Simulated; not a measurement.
## Short convergence ladders for the (111) slab of K2S (cut from a parent of space group no. 225; 6 atoms in the cell)

```xyz
6
Lattice="5.2135 0.0000 0.0000 2.6067 4.5150 0.0000 0.0000 0.0000 20.3852" Properties=species:S:1:pos:R:3 pbc="T T T"
K      0.0000     0.0000     7.0000
K      5.2135     3.0100     9.1284
K      2.6067     1.5050    11.2568
K      0.0000     0.0000    13.3852
S      2.6067     1.5050     8.0642
S      5.2135     3.0100    12.3210
```

Base method: PBE (plane waves, PAW).

Base settings: basis.ecutwfc = 30.9 Ry; kpoints.mp_grid.grid = 5 5 1; hamiltonian.xc = pbe; hamiltonian.pseudopotentials = {kind: paw} (the program's default PAW files); scf.occupations.method = fermi_dirac; scf.occupations.width = 0.0015 Ry.

The count of work is k-points × plane waves × bands × iterations; it is no time. 

**The k-point mesh**

Only quantities that move along the ladder and can be compared are tabulated.

```csv
kpoints.mp_grid.grid,free energy less the last step's (meV/atom),largest difference of a force vector from the last step's (eV/Å),gap on the mesh (eV),count of work / last
2 2 1,16.38,0.014,1.996,0.083
3 3 1,0.72,0.003,2.023,0.15
4 4 1,0.08,0.000,2.033,0.17
5 5 1,0.01,0.000,2.025,0.21
6 6 1,0.00,0.000,2.026,0.29
7 7 1,0.00,0.000,2.026,0.33
9 9 1,0.00,0.000,2.026,0.50
10 10 1,0.00,0.000,2.025,0.58
12 12 1,0.00,0.000,2.025,0.79
14 14 1,0.00,0.000,2.024,1.0
```

Coarsest kpoints.mp_grid.grid that holds the free energy within 1 meV/atom of the last step, with all finer ones: 3 3 1, at 0.15 of the last step's count of work; the step before is off by 16 meV/atom.

Coarsest kpoints.mp_grid.grid that holds the forces within 0.01 eV/Å of the last step, with all finer ones: 3 3 1, at 0.15 of the last step's count of work; the step before is off by 0.014 eV/Å.

The gap on the mesh rises up to 4 4 1, falls slightly at 5 5 1 and hardly moves on finer meshes.

**The depth of the slab**

On a (111) slab of K2S (cut from a parent of space group no. 225; 3 atoms in the cell), and deeper slabs.

The mesh stays at the base's, so the ladder's end is converged at best in this setting alone.

Only quantities that move along the ladder and can be compared are tabulated.

| atoms | gap on the mesh (eV) | count of work / last |
|---|---|---|
| 3 | 1.895 | 0.059 |
| 6 | 2.025 | 0.14 |
| 9 | 2.074 | 0.25 |
| 12 | 2.103 | 0.40 |
| 15 | 2.117 | 0.66 |
| 18 | 2.125 | 0.90 |
| 21 | 2.130 | 1.0 |

Smallest size that holds the gap on the mesh within 0.05 eV of the last step, with all finer ones: 12, at 0.40 of the last step's count of work; the step before is off by 0.056 eV.

On the base run: the starting cell has typed, rounded lattice constants, without a prior relaxation at this level. The slab is cut from that crystal, and its faces are unrelaxed. Its lattice was rescaled by up to half a per cent. Spin polarisation is off, as suits a closed-shell slab with a gap; a gap of a slab can lie between surface states.

Keys are those of the program.
